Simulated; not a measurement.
# Worked sum: surface energy of the Au(110) slab, the mean of its two faces

Consider the surface energy of the Au(110) slab, the mean of its two faces. Reaction: 11 Au (fcc) → cell A.

A: a slab of Au (fcc, Fm-3m) cut along (110), 11 atoms, rectangular cell of 4.16 × 2.94 Å (12.2 Å²), symmetry Pmmm, 14.5 Å thick under 16 Å of vacuum, in-plane vectors held at the crystal's; planes from bottom to top: Au × 11; all atoms within 0.5 Å of the crystal's sites: the unreconstructed 1×1 surface, whereas real clean Au(110) takes a missing-row (1×2) reconstruction that this cell can't hold; spin state with PBE: run without spin.

Setting: static, neutral cells (PAW) whose structures rest at the PBE level. The program runs with its default PAW set. Other levels take these structures. The lattices are those relaxed with PBE, so at other levels the solids can be strained, which adds to the spread. A dispersion term (D3(BJ), or D4 for r2SCAN) was computed beside these levels and is taken off wherever the name lacks it. Spin-orbit coupling is left out.

Total energies of the cells in eV, at zero smearing width. They compare only within one column; the weights balance every element.

```tsv
cell	atoms	weight	r2SCAN	r2SCAN+D4
A: Au(110) slab	11	+1	-144796.85840	-144798.90535
Au (fcc)	1	−11	-13163.50303	-13163.72225
```

r2SCAN: (-144796.85840) − 11 × (-13163.50303) = 1.6749 eV; dividing by 2 × 12.226 Å² and converting at 16.022 J/m² per eV/Å² gives 1.10 J/m².

r2SCAN+D4: (-144798.90535) − 11 × (-13163.72225) = 2.0394 eV; dividing by 2 × 12.226 Å² and converting at 16.022 J/m² per eV/Å² gives 1.34 J/m².
